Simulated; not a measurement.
## Ir: point defects

Take an 8-atom supercell of Ir in the fcc (Cu type) structure (space group Fm-3m, No. 225; a = 3.845 Å) at its relaxed geometry as the base.

One neutral defect a cell, atoms relaxed at fixed cell.

Computed with Kohn–Sham DFT with the r2SCAN functional, run with PAW and 500 eV plane waves, no SOC, earlier PAW set.

```json
[
 {"case": "perfect supercell", "pressure": "0.3 GPa", "largest displacement of a host atom from its site in the perfect cell": "–"},
 {"case": "H interstitial (started 1.92 Å from the nearest host atom)", "pressure": "8.9 GPa", "largest displacement of a host atom from its site in the perfect cell": "0.03 Å"},
 {"case": "H interstitial (started 1.63 Å from the nearest host atom), symmetric start", "pressure": "8.9 GPa", "largest displacement of a host atom from its site in the perfect cell": "0.03 Å"},
 {"case": "Ir vacancy, symmetric start", "pressure": "-13.9 GPa", "largest displacement of a host atom from its site in the perfect cell": "0.00 Å"},
 {"case": "Os on a Ir site, symmetric start", "pressure": "-0.7 GPa", "largest displacement of a host atom from its site in the perfect cell": "0.00 Å"}
]
```

In so small a cell the defect repeats every few ångströms: this is an ordered compound, not a dilute defect. Defects with a symmetric start kept the site's symmetry and may sit on a saddle; the others started slightly shaken. The final runs are not spin-polarised.
